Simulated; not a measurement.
**OH on the 1x1 (111) surface of fcc Au (the real clean face reconstructs), one in a 2x2 cell, started at the site 'hollow Au-Au-Au over Au at depth 2.4 Å'**

These are PBE (plane waves to 420 eV, PAW) values and carry that method's errors.

Slab: 18 atoms, 7.2 Å thick at the start under the adsorbate (thin: gaps and levels are the slab's own); k 6x6x1, smearing 0.1 eV, dipole-corrected; 8 atoms held, the rest relaxed; held to the start's symmetry, so lower structures may exist; spin-polarised, no spin-orbit, no U, no dispersion correction. The starting moment vanished. At the end it is bonded to 2 Au. In PBE it is, or lies within 0.03 eV of, the lowest of the starts that converged.

```
Quantity                                                                                                                                         Result
--------------------------------------------------------------------------------------  ---------------------------------------------------------------
adsorption energy against H2O(g) − ½ H2(g)                                                                                                      1.28 eV
work function of the top face                                                                                                                   5.27 eV
change of the work function                                                                                                                     0.14 eV
change of the step from the bottom to the top vacuum level, against the clean slab                                                             0.099 eV
energy released by relaxation                                                                                                                   1.49 eV
height of the binding atom over the mean of the host atoms within 0.3 Å of the top one                                                         178.4 pm
magnetic moment of the cell                                                                                                                     0.00 μB
nearest host atoms of the binding atom                                                                         Au at 2.28 Å, Au at 2.28 Å, Au at 3.15 Å
largest move of a host atom                                                                                                                      0.22 Å
note                                                                                    in the relaxation the adsorbate left its starting site by 0.6 Å
cost                                                                                                                    around 100 core-minutes (rough)
```

A negative adsorption energy means that the adsorbate is more stable on the surface than in its reference.
